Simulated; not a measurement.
# Response to strain in Li

Take Li in the bcc (W type) structure (space group Im-3m, No. 229; a = 3.4343 Å; relaxed with 0.1 eV smearing) as the base. Axes: x, y, z lie along the cube axes.

Strains are applied to the cell and any free atomic positions relax.

Method: PBEsol/PAW, scalar-relativistic without spin-orbit coupling.

Notes on the quantities. energy relative to the base: free energy F; pressure: mean of the normal stresses, compression positive.

```tsv
variant	volume per atom	energy relative to the base	pressure
base	20.25 Å³	0 meV/atom	0.0 GPa
uniaxial strain ε_zz = −3.00 %	19.64 Å³	+0.9 meV/atom	0.4 GPa
uniaxial strain ε_zz = −2.50 %	19.75 Å³	+0.6 meV/atom	0.4 GPa
uniaxial strain ε_zz = −2.00 %	19.85 Å³	?	?
uniaxial strain ε_zz = −1.00 %	20.05 Å³	+0.1 meV/atom	0.1 GPa
uniaxial strain ε_zz = −0.50 %	20.15 Å³	0.0 meV/atom	0.1 GPa
uniaxial strain ε_zz = +0.50 %	20.35 Å³	0.0 meV/atom	-0.1 GPa
uniaxial strain ε_zz = +2.00 %	20.66 Å³	+0.3 meV/atom	-0.3 GPa
uniaxial strain ε_zz = +2.50 %	20.76 Å³	+0.5 meV/atom	-0.3 GPa
uniaxial strain ε_zz = +3.00 %	20.86 Å³	+0.8 meV/atom	-0.4 GPa
```

Task: Complete the table.

Result: 
- uniaxial strain ε_zz = −2.00 %, energy relative to the base: +0.4 meV/atom
- uniaxial strain ε_zz = −2.00 %, pressure: 0.3 GPa

No phonon test of stability was made.
